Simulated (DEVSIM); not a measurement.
Structure: Schottky contact on n-type In0.49Ga0.51P, at 350 K.

```
layer (left to right)       material  thickness (μm)  Nd (cm⁻³)   τn (s)   τp (s)
---------------------  -------------  --------------  ---------  -------  -------
1                      In0.49Ga0.51P            17.0     4.5e16  3.5e-10  3.5e-10
```

Left contact: Schottky, work function 4.7 eV, emission velocity 6.1e6 cm/s. Right contact: ohmic. Voltage is applied to the left contact. Recombination: SRH at mid-gap. Mobility is μmin + (μ − μmin)/(1 + (N/Nref)^α).

Constants are typed, rounded textbook-type inputs, not results; the design itself was drawn at random and stands for no fabricated device. Values at 300 K; Nc and Nv go as T^1.5, mobilities as T to minus their exponent, the gap by Varshni's rule with the affinity fixed.

| parameter | In0.49Ga0.51P |
|---|---|
| gap (eV) | 1.89 |
| affinity (eV) | 4 |
| permittivity | 11.8 |
| Nc (cm⁻³) | 9e17 |
| Nv (cm⁻³) | 1.3e19 |
| μn (cm²/Vs) | 1500 |
| μp (cm²/Vs) | 80 |
| μn,min | 400 |
| μp,min | 15 |
| Nref,n | 2e16 |
| Nref,p | 1.5e17 |
| αn | 0.7 |
| αp | 0.8 |
| T exponent of μn | 1.66 |
| T exponent of μp | 2 |
| Varshni α (eV/K) | 0.0005 |
| Varshni β (K) | 250 |

DEVSIM, 1D drift-diffusion, Boltzmann statistics, complete ionisation; no tunnelling, impact ionisation, image-force lowering or self-heating. Metal contacts follow the ideal Schottky-Mott rule: no Fermi-level pinning, no interface dipoles.

The temperature was swept, all else fixed.

```tsv
temperature (K)	dark forward voltage at 1 A/cm² (V)	largest field in the device at zero bias (V/cm)	dark forward voltage at 100 A/cm² (V)	potential step across the device at zero bias (V)
250	?	92000	?	0.641
300	0.350	90000	0.500	0.623
350	0.285	89000	0.462	0.603
400	0.219	87000	0.422	0.582
450	0.153	85000	0.379	0.560
500	0.091	82000	0.336	0.538
```

**Question.** What belongs in the gaps?

**Answer.** 
- 250, dark forward voltage at 1 A/cm² (V): 0.414
- 250, dark forward voltage at 100 A/cm² (V): 0.540
